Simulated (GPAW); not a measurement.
## Worked example: self-consistent single point of BaS3 (P-42_1m, 8 atoms in the cell) in GPAW

Computed with PBEsol, GPAW PAW datasets PBEsol (made by gpaw-setup) (plane waves; GPAW 25.7.0).

Input:

```python
from ase import Atoms
from ase.units import GPa
from gpaw import GPAW

atoms = Atoms(['Ba', 'Ba', 'S', 'S', 'S', 'S', 'S', 'S'],
              cell=[[6.951960, 0.000000, 0.000000],
                    [0.000000, 6.951960, 0.000000],
                    [0.000000, 0.000000, 4.216010]],
              positions=[[3.475980, 3.475980, 0.000000],
                         [0.000000, 0.000000, 0.000000],
                         [4.712595, 5.715345, 2.003406],
                         [5.715345, 2.239365, 2.212604],
                         [2.239365, 1.236615, 2.003406],
                         [1.236615, 4.712595, 2.212604],
                         [3.475980, 0.000000, 0.891728],
                         [0.000000, 3.475980, 3.324282]],
              pbc=True)

calc = GPAW(mode={'name': 'pw', 'ecut': 550},
            xc='PBEsol',
            kpts=(3, 3, 5),
            occupations={'name': 'fermi-dirac', 'width': 0.05},
            nbands=-6,
            convergence={'forces': 0.001, 'bands': -4},
            symmetry={'symmorphic': False, 'tolerance': 0.0005},
            maxiter=100,
            txt='-')

atoms.calc = calc

energy = atoms.get_potential_energy()
print('Energy (eV):', round(energy, 6))
forces = atoms.get_forces()
print('Forces (eV/Ang):')
print(forces.round(5))
stress = atoms.get_stress()
print('Stress (GPa, Voigt):', (stress / GPa).round(4))
```

Output (repeated stretches shortened):

```
Input parameters:
  convergence: {bands: -4,
                forces: 0.001}
  kpts: [3 3 5]
  maxiter: 100
  mode: {ecut: 550,
         name: pw}
  nbands: -6
  occupations: {name: fermi-dirac,
                width: 0.05}
  symmetry: {symmorphic: False,
             tolerance: 0.0005}
  xc: PBEsol

species:
  Ba:
    name: Barium
    Z: 56.0
    valence: 10
    core: 46
    charge: 0.0
    file: Ba.PBEsol.gz

    # Using partial waves for Ba as LCAO basis

  S:
    name: Sulfur
    Z: 16.0
    valence: 6
    core: 10
    charge: 0.0
    file: S.PBEsol.gz

    # Using partial waves for S as LCAO basis

Reference energy: -507422.652033  # eV

Spin-paired calculation

Convergence criteria:
 Maximum [total energy] change in last 3 cyles: 0.0005 eV / valence electron
 Maximum integral of absolute [dens]ity change: 0.0001 electrons / valence electron
 Maximum integral of absolute [eigenst]ate change: 4e-08 eV^2 / valence electron
 Maximum change in the atomic [forces] across last 2 cycles: 0.001 eV/Ang OR
Maximum error relative to the maximum force is below inf
 Maximum number of scf [iter]ations: 100

Symmetries present (total): 8
Symmetries with fractional translations: 4
45 k-points: 3 x 3 x 5 Monkhorst-Pack grid
9 k-points in the irreducible part of the Brillouin zone
       k-points in crystal coordinates                weights
   0:     0.00000000    0.00000000    0.00000000          1/45
   1:     0.00000000    0.00000000    0.20000000          2/45
   2:     0.00000000    0.00000000    0.40000000          2/45
   3:     0.33333333    0.00000000    0.00000000          4/45
   4:     0.33333333    0.00000000    0.20000000          8/45
   5:     0.33333333    0.00000000    0.40000000          8/45
   6:     0.33333333    0.33333333    0.00000000          4/45
   7:     0.33333333    0.33333333    0.20000000          8/45
   8:     0.33333333    0.33333333    0.40000000          8/45

Wave functions: Plane wave expansion
  Cutoff energy: 550.000 eV
  Number of coefficients (min, max): 5952, 5988
  Pulay-stress correction: 0.000000 eV/Ang^3 (de/decut=0.000000)

Occupation numbers: Fermi-Dirac:
  width: 0.0500  # eV

Eigensolver

Densities:
  Coarse grid: 40*40*24 grid
  Fine grid: 80*80*48 grid
  Total Charge: 0.000000

Density mixing:
  Method: separate
  Backend: pulay
  Linear mixing parameter: 0.05
  old densities: 5
  Damping of long wavelength oscillations: 50

Hamiltonian:
  XC and Coulomb potentials evaluated on a 80*80*48 grid
  External potential:
    NoExternalPotential

XC parameters: PBEsol with 2 nearest neighbor stencil

Number of atoms: 8
Number of atomic orbitals: 34
Number of bands in calculation: 34
Number of valence electrons: 56
Bands to converge: 30

Density initialized from atomic densities
  34 bands from LCAO basis set

Atomic positions and initial magnetic moments

Positions:
   0 Ba     3.475980    3.475980    0.000000    ( 0.0000,  0.0000,  0.0000)
   1 Ba     0.000000    0.000000    0.000000    ( 0.0000,  0.0000,  0.0000)
   2 S      4.712595    5.715345    2.003406    ( 0.0000,  0.0000,  0.0000)
   3 S      5.715345    2.239365    2.212604    ( 0.0000,  0.0000,  0.0000)
   4 S      2.239365    1.236615    2.003406    ( 0.0000,  0.0000,  0.0000)
   5 S      1.236615    4.712595    2.212604    ( 0.0000,  0.0000,  0.0000)
   6 S      3.475980    0.000000    0.891728    ( 0.0000,  0.0000,  0.0000)
   7 S      0.000000    3.475980    3.324282    ( 0.0000,  0.0000,  0.0000)

Unit cell:
           periodic     x           y           z      points  spacing
  1. axis:    yes    6.951960    0.000000    0.000000    40     0.1738
  2. axis:    yes    0.000000    6.951960    0.000000    40     0.1738
  3. axis:    yes    0.000000    0.000000    4.216010    24     0.1757

  Lengths:   6.951960   6.951960   4.216010
  Angles:   90.000000  90.000000  90.000000

Effective grid spacing dv^(1/3) = 0.1744

     iter     time        total  log10-change:
                         energy   eigst   dens  force
iter:   1 --:--:--   -39.672459   +0.26
iter:   2 --:--:--   -39.835236   -0.87  -1.08
iter:   3 --:--:--   -39.481978   -1.33  -1.13
iter:   4 --:--:--   -39.450352   -1.51  -1.28
iter:   5 --:--:--   -39.331525   -2.06  -1.57
iter:   6 --:--:--   -39.334904   -2.86  -2.14
iter:   7 --:--:--   -39.337405c  -3.03  -2.21
iter:   8 --:--:--   -39.328259c  -3.23  -2.24
iter:   9 --:--:--   -39.328071c  -4.33  -2.77
iter:  10 --:--:--   -39.328646c  -4.01  -2.81
iter:  11 --:--:--   -39.327822c  -4.28  -2.76
iter:  12 --:--:--   -39.327676c  -5.07  -3.04
iter:  13 --:--:--   -39.327700c  -5.32  -3.47
iter:  14 --:--:--   -39.327663c  -5.56  -3.40
iter:  15 --:--:--   -39.327664c  -6.19  -3.60
iter:  16 --:--:--   -39.327661c  -6.52  -3.64
iter:  17 --:--:--   -39.327661c  -6.34  -3.74
iter:  18 --:--:--   -39.327657c  -6.59  -3.78
iter:  19 --:--:--   -39.327656c  -7.49c -3.91
iter:  20 --:--:--   -39.327656c  -7.24  -3.96
iter:  21 --:--:--   -39.327655c  -6.69  -4.07c
iter:  22 --:--:--   -39.327653c  -7.17  -4.16c
iter:  23 --:--:--   -39.327653c  -8.79c -4.68c
iter:  24 --:--:--   -39.327653c  -7.90c -4.72c -2.06
iter:  25 --:--:--   -39.327653c  -7.95c -4.59c -2.50
iter:  26 --:--:--   -39.327653c  -9.52c -5.25c -3.72c

Converged after 26 iterations.

Dipole moment: (-0.000000, -0.000000, -0.000000) |e|*Ang

Energy contributions relative to reference atoms: (reference = -507422.652033)

Kinetic:        +27.421266
Potential:      -25.021355
External:        +0.000000
XC:             -42.119358
Entropy (-ST):   -0.000000
Local:           +0.391794
SIC:             +0.000000
--------------------------
Free energy:    -39.327653
Extrapolated:   -39.327653

Showing only first 2 kpts
 Kpt  Band  Eigenvalues  Occupancy
  0    26      5.84018    2.00000
  0    27      5.84018    2.00000
  0    28      7.17337    0.00000
  0    29      7.21022    0.00000

  1    26      5.58423    2.00000
  1    27      5.58423    2.00000
  1    28      7.18794    0.00000
  1    29      7.68530    0.00000

Fermi level: 6.50248

Gap: 1.333 eV
Transition (v -> c):
  (s=0, k=0, n=27, [0.00, 0.00, 0.00]) -> (s=0, k=0, n=28, [0.00, 0.00, 0.00])
No difference between direct/indirect transitions
Energy (eV): -39.327653

Forces in eV/Ang:
  0 Ba   -0.00000    0.00000    0.00000
  1 Ba   -0.00000    0.00000    0.00000
  2 S     0.16494   -0.16494    0.12683
  3 S    -0.16494   -0.16494   -0.12683
  4 S    -0.16494    0.16494    0.12683
  5 S     0.16494    0.16494   -0.12683
  6 S     0.00000    0.00000   -0.24531
  7 S     0.00000    0.00000    0.24531

Stress tensor:
     0.010660     0.000000     0.000000
     0.000000     0.010660    -0.000000
     0.000000    -0.000000     0.010908
Stress (GPa, Voigt): [ 1.7079  1.7079  1.7477 -0.      0.      0.    ]
```

The run converged in 26 iterations. GPAW prints stress with tension positive.

The starting cell comes from a database of computed structures (which also holds hypothetical and non-ambient phases and stackings), without a prior relaxation at this level.

Cost on one core of a shared machine: roughly 70 s.
